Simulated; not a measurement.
## How far to go with the plane-wave cutoff: PbTiO3 (P4mm, 5 atoms in the cell)

```
PbTiO3
1.0
    3.98985     0.00000     0.00000
    0.00000     3.98985     0.00000
    0.00000     0.00000     3.98985
Ti Pb O
1 1 3
Direct
  0.50000   0.50000   0.51253
  0.00000   0.00000   0.00000
  0.50000   0.00000   0.50000
  0.00000   0.50000   0.50000
  0.50000   0.50000   0.00000
```

Method: PBE (plane waves, PAW).

Base settings: basis.ecutwfc = 420 eV; kpoints.mp_grid.grid = 6 6 6; hamiltonian.xc = pbe; hamiltonian.pseudopotentials = {kind: paw} (the program's default PAW files); scf.occupations.method = fermi_dirac; scf.occupations.width = 0.02 eV.

The second cell is the first with its lattice scaled by 0.98.

The mesh stays at the base's, so the ladder's end is converged at best in this setting alone.

The first pressure column holds the program's estimate of the finite-basis (Pulay) stress, which hides part of the cutoff error; the other is without it.

Only quantities that move along the ladder and can be compared are tabulated.

The count of work is k-points × plane waves × bands × iterations; it is no time. 

The starting cell has typed, rounded lattice constants, without a prior relaxation at this level. Its lattice was rescaled by up to half a per cent. One atom was moved a little off its site on purpose.

Steps (basis.ecutwfc): 145 eV; 170 eV; 190 eV; 210 eV; 230 eV; 250 eV; 295 eV; 335 eV; 380 eV; 420 eV; 460 eV; 505 eV; 565 eV; 630 eV; 735 eV; 840 eV; 1010 eV.

Q: What is the coarsest basis.ecutwfc that holds the pressure without the Pulay estimate within 0.2 GPa of the last step, with all finer ones?

A: 460 eV, at 0.30 of the last step's count of work; the step before is off by 0.57 GPa.

Q: What is the coarsest basis.ecutwfc that holds the energy of the compressed cell less the first within 1 meV/atom of the last step, with all finer ones?

A: 380 eV, at 0.23 of the last step's count of work; the step before is off by 1.5 meV/atom.

Q: What is the coarsest basis.ecutwfc that holds the pressure within 0.5 GPa of the last step, with all finer ones?

A: 335 eV, at 0.19 of the last step's count of work; the step before is off by 1.6 GPa.

```tsv
basis.ecutwfc	free energy less the last step's (meV/atom)	energy of the compressed cell less the first (meV/atom)	pressure (GPa)	pressure without the Pulay estimate (GPa)	largest difference of a force vector from the last step's (eV/Å)	count of work / last
145 eV	26247.95	146.18	13.06	-823.43	0.565	0.081
170 eV	13470.73	-79.15	14.74	-513.47	1.428	0.088
190 eV	7743.80	-16.62	11.37	-340.99	0.924	0.11
210 eV	4320.09	76.14	3.64	-219.35	0.459	0.13
230 eV	2385.06	46.75	-6.04	-138.69	0.129	0.12
250 eV	1367.09	-18.88	-8.90	-89.44	0.159	0.13
295 eV	377.04	-0.36	-4.42	-32.51	0.120	0.16
335 eV	102.78	12.97	-2.71	-12.61	0.009	0.19
380 eV	20.60	11.28	-2.74	-5.20	0.001	0.23
420 eV	4.77	11.54	-2.80	-3.37	0.001	0.27
460 eV	1.64	11.57	-2.79	-2.89	0.001	0.30
505 eV	1.17	11.55	-2.79	-2.80	0.001	0.36
565 eV	0.91	11.54	-2.79	-2.82	0.001	0.42
630 eV	0.60	11.53	-2.79	-2.81	0.000	0.50
735 eV	0.47	11.52	-2.79	-2.80	0.000	0.63
840 eV	0.28	11.52	-2.79	-2.81	0.000	0.74
1010 eV	0.00	11.51	-2.80	-2.80	0.000	1.0
```

The energy difference between the two cells stays within 1 meV/atom of the last step's from 380 eV on, the total only from 565 eV on: much of the error is common to both cells and cancels.

At the lowest cutoff the pressure without the Pulay estimate lies 821 GPa under the last step's, the usual sign of Pulay stress in an incomplete plane-wave basis.

Keys are those of the program.
